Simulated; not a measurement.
Start from NaCl in the rock salt structure (space group Fm-3m, No. 225; a = 5.601 Å). Axes: x, y, z lie along the cube axes.

Method: PBEsol, PAW, cutoff 420 eV, no spin-orbit coupling.

One thing is altered: biaxial strain −1.50 %, plane normal [001], relaxed out of plane (Cartesian); in-plane vectors clamped, the third vector and the atoms free.

Task: Estimate the effect on the hole mass and in-plane stress.

Result: The hole mass amounts to 0.58 mₑ out of plane, 2.7 mₑ in plane (at Γ); the mean in-plane stress (compression positive) is +1.0 GPa.

The levels and masses belong to the bands next to the band gap. Masses are band curvatures over ±0.01 Å⁻¹ around the edge. No phonon test of stability was made.
